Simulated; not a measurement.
A set of related cells and their Bader charge of Sn.

Cell A: a slab of SnO2 (rutile, P4₂/mnm) cut along (110), 24 atoms, rectangular cell of 3.23 × 6.78 Å (21.9 Å²), symmetry Pmma, 13.0 Å thick under 16 Å of vacuum, in-plane vectors held at the crystal's; planes from bottom to top: (O | Sn2O2 | O) × 4; all atoms within 0.5 Å of the crystal's sites, so no reconstruction; spin state with PBE: run without spin, k-point mesh 9×5×1.
```yaml
crystal:
  lattice:
    - [3.23032, 0.00000, 0.00000]
    - [0.00000, 6.77879, 0.00000]
    - [0.00000, 0.00000, 28.79877]
  atoms:
    - { symbol: Sn, position: [0.50000, 0.00000, 0.31484] }
    - { symbol: Sn, position: [0.00000, 0.50000, 0.32902] }
    - { symbol: O, position: [0.50000, 0.31456, 0.31837] }
    - { symbol: O, position: [0.50000, 0.68544, 0.31837] }
    - { symbol: O, position: [0.00000, 0.00000, 0.27371] }
    - { symbol: O, position: [0.00000, 0.00000, 0.36563] }
    - { symbol: Sn, position: [0.50000, 0.50000, 0.44580] }
    - { symbol: Sn, position: [0.00000, 0.00000, 0.43651] }
    - { symbol: O, position: [0.50000, 0.80442, 0.44039] }
    - { symbol: O, position: [0.50000, 0.19558, 0.44039] }
    - { symbol: O, position: [0.00000, 0.50000, 0.39868] }
    - { symbol: O, position: [0.00000, 0.50000, 0.49015] }
    - { symbol: Sn, position: [0.50000, 0.00000, 0.55420] }
    - { symbol: Sn, position: [0.00000, 0.50000, 0.56349] }
    - { symbol: O, position: [0.50000, 0.30442, 0.55961] }
    - { symbol: O, position: [0.50000, 0.69558, 0.55961] }
    - { symbol: O, position: [0.00000, 0.00000, 0.50985] }
    - { symbol: O, position: [0.00000, 0.00000, 0.60132] }
    - { symbol: Sn, position: [0.50000, 0.50000, 0.68516] }
    - { symbol: Sn, position: [0.00000, 0.00000, 0.67098] }
    - { symbol: O, position: [0.50000, 0.81456, 0.68163] }
    - { symbol: O, position: [0.50000, 0.18544, 0.68163] }
    - { symbol: O, position: [0.00000, 0.50000, 0.63437] }
    - { symbol: O, position: [0.00000, 0.50000, 0.72629] }
```

Cell B: a slab of SnO (P4/nmm) cut along (001), 12 atoms, square cell of 3.84 Å (14.7 Å²), symmetry P4/nmm, 11.9 Å thick under 16 Å of vacuum, in-plane vectors held at the crystal's; planes from bottom to top: (Sn | O2 | Sn) × 3, in three layers with no bond between them; all atoms within 0.5 Å of the crystal's sites, so no reconstruction; spin state with PBE: run without spin, k-point mesh 8×8×1.
```yaml
crystal:
  lattice:
    - [3.83665, 0.00000, 0.00000]
    - [0.00000, 3.83665, 0.00000]
    - [0.00000, 0.00000, 27.76312]
  atoms:
    - { symbol: Sn, position: [0.00000, 0.50000, 0.36963] }
    - { symbol: Sn, position: [0.50000, 0.00000, 0.28547] }
    - { symbol: O, position: [0.50000, 0.50000, 0.32759] }
    - { symbol: O, position: [0.00000, 0.00000, 0.32759] }
    - { symbol: Sn, position: [0.00000, 0.50000, 0.54174] }
    - { symbol: Sn, position: [0.50000, 0.00000, 0.45826] }
    - { symbol: O, position: [0.50000, 0.50000, 0.50000] }
    - { symbol: O, position: [0.00000, 0.00000, 0.50000] }
    - { symbol: Sn, position: [0.00000, 0.50000, 0.71453] }
    - { symbol: Sn, position: [0.50000, 0.00000, 0.63037] }
    - { symbol: O, position: [0.50000, 0.50000, 0.67241] }
    - { symbol: O, position: [0.00000, 0.00000, 0.67241] }
```

Computed with an electronic-structure code (plane waves, PAW), the program's default PAW set, cutoff 420 eV, 500 eV for r2SCAN. The structures are at rest with PBE+D3(BJ), within the held lattices; other levels are single points on them. HSE06 runs on coarser k-point meshes. Neutral cells; Fermi-Dirac smearing of at most 0.05 eV in the solids, energies taken to zero width. The lattices are those relaxed with PBE+D3(BJ), so at other levels the solids can be strained, which adds to the spread. Larger cells are relaxed from a start prepared with the learned potential CHGNet till forces fall under 0.03 eV/Å, which some starts already meet. No structure search was made; lower ones may exist. The runs are scalar-relativistic, without spin-orbit coupling. No correction for cell size. A dispersion term ran beside these levels; it doesn't touch the electrons. Electrons of density maxima off the nuclei are shared among the atoms. Mean over the atoms, with the range where they differ; positive means electrons lost.

Question: Give the Bader charge of Sn (e) at the level r2SCAN, cell by cell.

Answer: 
| system | r2SCAN |
|---|---|
| A | 2.56 (2.50 to 2.61) |
| B | 1.33 |

With r2SCAN the value of A exceeds that of B by 1.23 e.

Question: Does the picture change with the functional?

Answer: 
```json
[
 {"cell": "A", "PBE": "2.43 (2.37 to 2.48)", "HSE06": "2.57 (2.52 to 2.61)"},
 {"cell": "B", "PBE": "1.27", "HSE06": "1.35"}
]
```

With PBE the value of A exceeds that of B by 1.16 e. With HSE06 the value of A exceeds that of B by 1.22 e.

The program is a first-principles code.
